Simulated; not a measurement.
The starting structures come from a database of crystals and need not be the phases stable at ambient conditions.

Crystal: CaO (P6_3/mmc, not sure to be the ambient phase, 4 atoms a cell, 16.5 Å³ an atom); planes in its conventional cell.

Level of theory: r2SCAN (plane waves, PAW).

The gap is the functional's own. No spin-orbit coupling. Mid-gap values are interpolated on the energy grid.

```
plane  area of the cell (Å²)  mid-gap κ (1/Å)  largest κ in the gap (1/Å)
-----  ---------------------  ---------------  --------------------------
(100)                   19.1             0.37                        0.41
(001)                   13.8                ?                           ?
(110)                   33.1             0.37                        0.41
```

Task: The slowest decay depends on the direction. Supply the withheld values.

Result: 
- (001), mid-gap κ (1/Å): 0.31
- (001), largest κ in the gap (1/Å): 0.31
